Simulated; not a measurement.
```
Sn
1.0
    4.69055     0.00000     0.00000
   -2.34527     4.06213     0.00000
    0.00000     0.00000    34.65845
Sn
18
Direct
  0.00000   0.00000   0.99984
  0.00000   0.00000   0.08278
  0.33333   0.66667   0.11061
  0.33333   0.66667   0.19413
  0.00000   0.00000   0.22201
  0.00000   0.00000   0.30538
  0.33333   0.66667   0.33325
  0.33333   0.66667   0.41663
  0.00000   0.00000   0.44449
  0.00000   0.00000   0.52786
  0.33333   0.66667   0.55573
  0.33333   0.66667   0.63910
  0.00000   0.00000   0.66698
  0.00000   0.00000   0.75050
  0.33333   0.66667   0.77833
  0.33333   0.66667   0.86127
  0.66667   0.33333   0.88906
  0.66667   0.33333   0.97205
```

Level of theory: PBE (plane waves to 420 eV, PAW). Spin–orbit coupling is left out. Its k-point mesh 12×12×2, Fermi–Dirac width 0.01 eV.

Task: This stack holds a planar fault. Which, and at what energy?

Result: 1 × E fault in 2H of Sn (in a parent form that need not be the stable one), layers chhhhhhcc; about -80 mJ/m² each.
